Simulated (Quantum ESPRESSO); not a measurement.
**A self-consistent single point of AlAs (F-43m, 2 atoms in the cell) with Quantum ESPRESSO**

Level of theory: PBE, SSSP 1.1.2 efficiency (PBE) pseudopotentials (plane waves; Quantum ESPRESSO).

Input:

```fortran
&CONTROL
   calculation = 'scf',
   prefix = 'AlAs',
   outdir = './tmp',
   pseudo_dir = './',
   verbosity = 'high',
   tprnfor = .true.,
   tstress = .true.,
/
&SYSTEM
   ibrav = 0,
   nat = 2,
   ntyp = 2,
   ecutwfc = 35,
   ecutrho = 280,
   occupations = 'fixed',
   nbnd = 8,
/
&ELECTRONS
   conv_thr = 1.0d-10,
/
ATOMIC_SPECIES
Al    26.9815  Al.pbe-n-kjpaw_psl.1.0.0.UPF
As    74.9216  As.pbe-n-rrkjus_psl.0.2.UPF
ATOMIC_POSITIONS {crystal}
Al    0.000000000    0.000000000    0.000000000
As    0.750000000    0.750000000    0.750000000
K_POINTS {automatic}
10 10 10  1 1 1
CELL_PARAMETERS {angstrom}
   0.000000000     2.869684000     2.869684000
   2.869684000     0.000000000     2.869684000
   2.869684000     2.869684000     0.000000000
```

Log, with long lists cut:

```
     file Al.pbe-n-kjpaw_psl.1.0.0.UPF: wavefunction(s)  3S 3P renormalized
     Message from routine setup:
     using ibrav=0 with symmetry is DISCOURAGED, use correct ibrav instead
     G-vector sticks info
     --------------------
     sticks:   dense  smooth     PW     G-vecs:    dense   smooth      PW
     Sum        1135     571    187                25125     8873    1687

     bravais-lattice index     =            0
     lattice parameter (alat)  =       7.6692  a.u.
     unit-cell volume          =     318.9546 (a.u.)^3
     number of atoms/cell      =            2
     number of atomic types    =            2
     number of electrons       =         8.00
     number of Kohn-Sham states=            8
     kinetic-energy cutoff     =      35.0000  Ry
     charge density cutoff     =     280.0000  Ry
     scf convergence threshold =      1.0E-10
     mixing beta               =       0.7000
     number of iterations used =            8  plain     mixing
     Exchange-correlation= PBE
                           (   1   4   3   4   0   0   0)

     crystal axes: (cart. coord. in units of alat)
               a(1) = (   0.000000   0.707107   0.707107 )
               a(2) = (   0.707107   0.000000   0.707107 )
               a(3) = (   0.707107   0.707107   0.000000 )

     reciprocal axes: (cart. coord. in units 2 pi/alat)
               b(1) = ( -0.707107  0.707107  0.707107 )
               b(2) = (  0.707107 -0.707107  0.707107 )
               b(3) = (  0.707107  0.707107 -0.707107 )

     ./Al.pbe-n-kjpaw_psl.1.0.0.UPF
     Pseudo is Projector augmented-wave + core cor, Zval =  3.0
     Shape of augmentation charge: PSQ
     Using radial grid of 1135 points,  6 beta functions with:
     Q(r) pseudized with 0 coefficients

     ./As.pbe-n-rrkjus_psl.0.2.UPF
     Pseudo is Ultrasoft + core correction, Zval =  5.0
     Using radial grid of 1209 points,  4 beta functions with:
     Q(r) pseudized with 0 coefficients

     atomic species   valence    mass     pseudopotential
     Al                3.00    26.98150     Al( 1.00)
     As                5.00    74.92160     As( 1.00)

     24 Sym. Ops. (no inversion) found

   Cartesian axes

     site n.     atom                  positions (alat units)
         1        Al     tau(   1) = (   0.0000000   0.0000000   0.0000000  )
         2        As     tau(   2) = (   1.0606602   1.0606602   1.0606602  )

   Crystallographic axes

     site n.     atom                  positions (cryst. coord.)
         1        Al     tau(   1) = (  0.0000000  0.0000000  0.0000000  )
         2        As     tau(   2) = (  0.7500000  0.7500000  0.7500000  )

     number of k points=   110
                       cart. coord. in units 2pi/alat
        k(    1) = (   0.0353553   0.0353553   0.0353553), wk =   0.0040000
        k(    2) = (   0.1060660   0.1060660  -0.0353553), wk =   0.0120000
        k(    3) = (   0.1767767   0.1767767  -0.1060660), wk =   0.0120000
   [... 107 lines left out ...]

     Dense  grid:    25125 G-vectors     FFT dimensions: (  45,  45,  45)

     Smooth grid:     8873 G-vectors     FFT dimensions: (  30,  30,  30)

     Initial potential from superposition of free atoms

     starting charge       7.9975, renormalised to       8.0000

     Self-consistent Calculation

     iteration #  1     ecut=    35.00 Ry     beta= 0.70
     Davidson diagonalization with overlap

---- Real-time Memory Report at c_bands before calling an iterative solver
           126 MiB given to the printing process from OS
            39 MiB allocation reported by mallinfo(arena+hblkhd)
------------------
     ethr =  1.00E-02,  avg # of iterations =  4.2

     Threshold (ethr) on eigenvalues was too large:
     Diagonalizing with lowered threshold

     Davidson diagonalization with overlap

---- Real-time Memory Report at c_bands before calling an iterative solver
           144 MiB given to the printing process from OS
            59 MiB allocation reported by mallinfo(arena+hblkhd)
------------------
     ethr =  7.88E-04,  avg # of iterations =  1.2

     total energy              =     -57.76199867 Ry
     estimated scf accuracy    <       0.06350672 Ry

     iteration #  2     ecut=    35.00 Ry     beta= 0.70
     Davidson diagonalization with overlap

---- Real-time Memory Report at c_bands before calling an iterative solver
           164 MiB given to the printing process from OS
            66 MiB allocation reported by mallinfo(arena+hblkhd)
------------------
     ethr =  7.94E-04,  avg # of iterations =  2.0

     total energy              =     -57.77197076 Ry
     estimated scf accuracy    <       0.00781720 Ry

     iteration #  3     ecut=    35.00 Ry     beta= 0.70
     Davidson diagonalization with overlap

---- Real-time Memory Report at c_bands before calling an iterative solver
           164 MiB given to the printing process from OS
            66 MiB allocation reported by mallinfo(arena+hblkhd)
------------------
     ethr =  9.77E-05,  avg # of iterations =  2.7

     total energy              =     -57.77353750 Ry
     estimated scf accuracy    <       0.00048445 Ry

   [... 3 blocks of this kind left out ...]

     iteration #  7     ecut=    35.00 Ry     beta= 0.70
     Davidson diagonalization with overlap

---- Real-time Memory Report at c_bands before calling an iterative solver
           166 MiB given to the printing process from OS
            67 MiB allocation reported by mallinfo(arena+hblkhd)
------------------
     ethr =  1.46E-11,  avg # of iterations =  2.5

     total energy              =     -57.77357805 Ry
     estimated scf accuracy    <          1.6E-10 Ry

     iteration #  8     ecut=    35.00 Ry     beta= 0.70
     Davidson diagonalization with overlap

---- Real-time Memory Report at c_bands before calling an iterative solver
           166 MiB given to the printing process from OS
            68 MiB allocation reported by mallinfo(arena+hblkhd)
------------------
     ethr =  1.96E-12,  avg # of iterations =  2.1

     End of self-consistent calculation

          k = 0.0354 0.0354 0.0354 (  1109 PWs)   bands (ev):

    -7.1243   4.1449   4.4621   4.4621   6.5009   8.7353   8.7617   8.7617

     occupation numbers
     1.0000   1.0000   1.0000   1.0000   0.0000   0.0000   0.0000   0.0000

          k = 0.1061 0.1061-0.0354 (  1118 PWs)   bands (ev):

    -7.0010   3.1140   4.1369   4.4219   7.1551   8.7759   8.8790   9.3303

     occupation numbers
     1.0000   1.0000   1.0000   1.0000   0.0000   0.0000   0.0000   0.0000

   [... 108 blocks of this kind left out ...]

     highest occupied, lowest unoccupied level (ev):     4.4621    6.0833

!    total energy              =     -57.77357805 Ry
     estimated scf accuracy    <          9.9E-12 Ry

     The total energy is the sum of the following terms:
     one-electron contribution =       3.61322464 Ry
     hartree contribution      =       1.66692099 Ry
     xc contribution           =     -11.78615675 Ry
     ewald contribution        =     -16.59101508 Ry
     one-center paw contrib.   =     -34.67655186 Ry
      -> PAW hartree energy AE =       1.33273410 Ry
      -> PAW hartree energy PS =      -1.32813403 Ry
      -> PAW xc energy AE      =     -36.55682683 Ry
      -> PAW xc energy PS      =       1.87567490 Ry
      -> total E_H with PAW    =       1.67152107 Ry
      -> total E_XC with PAW   =     -46.46730868 Ry

     convergence has been achieved in   8 iterations

     Forces acting on atoms (cartesian axes, Ry/au):

     atom    1 type  1   force =     0.00000000    0.00000000    0.00000000
     atom    2 type  2   force =     0.00000000    0.00000000    0.00000000

     Total force =     0.000000     Total SCF correction =     0.000000

          total   stress  (Ry/bohr**3)                   (kbar)     P=       -2.66
  -0.00001809  -0.00000000  -0.00000000           -2.66       -0.00       -0.00
  -0.00000000  -0.00001809  -0.00000000           -0.00       -2.66       -0.00
  -0.00000000  -0.00000000  -0.00001809           -0.00       -0.00       -2.66

   JOB DONE.
```

The run converged in 8 iterations.

The starting cell comes from a database of computed structures (which also holds hypothetical and non-ambient phases and stackings), without a prior relaxation at this level. Its lattice was rescaled by a random factor within 2.5 % of one. The shifted mesh does not hold Γ, so a gap read on it misses any band edge there.
